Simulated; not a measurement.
System: fluorite AuAl2. Method: PBE (PAW).

Settings: plane-wave cutoff 520 eV, 18×18×18 k mesh, Fermi–Dirac smearing of a width set by the program, scalar-relativistic PAW data made under PBE.

Computed at the level's own relaxed cell.

Hill averages of the elastic tensor: K = 104.8 GPa, G = 37.8 GPa. Volume 18.554 Å³/atom, mean atomic mass 83.643 u.

Question: Work out the density, the sound velocities of a polycrystal and the elastic Debye temperature, and Pugh's ratio at this level.

Answer: ρ = 1.66054 × 83.643/18.554 = 7.486 g/cm³. v_l = √[(K + 4G/3)/ρ] = 4.553 km/s and v_t = √(G/ρ) = 2.247 km/s. The mean follows from 3/v_m³ = 1/v_l³ + 2/v_t³: v_m = 2.523 km/s. Θ_D = (ħ/k_B) v_m (6π²/V)^(1/3) = 76.38 K Å s/km × 2.523 × 1.4723 Å⁻¹ = 284 K, counting all atoms of the cell. K/G = 2.77, to be set beside Pugh's rough bound of 1.75 between brittle and ductile metals.
